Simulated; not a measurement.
Band offset of AlP/GaP (110) on Si by the potential line-up, from a (110) superlattice of 6 layers of AlP and 10 of GaP (both in the zinc blende type), in-plane lattice that of Si; the cell holds Al6P16Ga10. Offsets are the edge of GaP less that of AlP.

Levels used, each named beside its values: PBE (plane waves to 420 eV, PAW); HSE06 (plane waves to 420 eV, PAW). Geometries and values that name no level are of the first. Spin–orbit coupling is left out; PBE gaps are too small against experiment. Its k-point mesh 6×5×1, Fermi–Dirac width 0.01 eV. HSE06 ran on meshes of its own (5×4×5); its edges and gaps are taken over the mesh and over extra points off it, mostly where PBE has its edges.

```tsv
quantity (eV)	AlP	GaP
valence edge over the bulk's mean potential (HSE06)	2.288	3.038
conduction edge over the same (HSE06)	4.527	5.296
```

In the superlattice the mean electrostatic potential energy in GaP lies -0.228 eV against that in AlP (PBE).

Work out the offsets and the type of alignment.

Valence: 3.038 − (2.288) + (-0.228) = +0.52 eV. Conduction: 5.296 − (4.527) + (-0.228) = +0.54 eV. The junction is type II (staggered).
